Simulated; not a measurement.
The parent structure is ZrO$_{2}$ in the fluorite structure (space group Fm-3m, No. 225).

```
CELL_PARAMETERS angstrom
      0.00000     2.53204     2.53204
      2.53204     0.00000     2.53204
      2.53204     2.53204     0.00000
ATOMIC_POSITIONS crystal
  Zr 0.00000 0.00000 0.00000
  O  0.25000 0.25000 0.25000
  O  0.75000 0.75000 0.75000
```

The other end (x = 1) is HfO2 in the fluorite structure (space group Fm-3m, No. 225): 10.69 Å³/atom, gap 3.69 eV; this end may not be an ambient phase.

Computed with PBEsol (PAW, no spin-orbit coupling).

Before the change:

- Band gap: 3.33 eV

Modification: Hf replaces 75.0 % of the Zr, ordered in a cell of 12 atoms (starting symmetry Pm-3m) and fully relaxed.

Tabulated Pauling electronegativity and covalent radius: Zr 1.33, 1.75 Å; Hf 1.30, 1.75 Å.

Starting cell:

```
CELL_PARAMETERS angstrom
     -5.04890     0.00000     0.00000
      0.00000    -5.04890     0.00000
      0.00000     0.00000     5.04890
ATOMIC_POSITIONS crystal
  Hf 0.00000 0.00000 0.00000
  Hf 0.50000 0.00000 0.50000
  Hf 0.00000 0.50000 0.50000
  Zr 0.50000 0.50000 0.00000
  O  0.75000 0.75000 0.25000
  O  0.25000 0.75000 0.75000
  O  0.75000 0.25000 0.75000
  O  0.25000 0.25000 0.25000
  O  0.25000 0.25000 0.75000
  O  0.75000 0.25000 0.25000
  O  0.25000 0.75000 0.25000
  O  0.75000 0.75000 0.75000
```

Problem. What does the calculation give for the band gap after the change?

Solution. The band gap increases by 0.04 eV, from 3.33 eV to 3.37 eV.

Problem. Predict the three highest valence levels at Γ of the 12-atom cell, relative to the valence-band maximum (VBM).

Solution. The three highest valence levels at Γ lie at 0.00, 0.00 and -0.09 eV from the VBM. In this cell the X points of the fluorite primitive cell fold onto Γ, so these levels need not stem from fluorite's own Γ states.

Each cell is one ordered arrangement of few atoms, which overstates ordering effects compared with a random alloy. Spin-orbit coupling, missing from the scalar runs, can matter with Hf. Whether these cells are dynamically stable was not tested. This is not the structure that ZrO2 has at room temperature and ambient pressure. This is not the structure that HfO2 has at room temperature and ambient pressure.
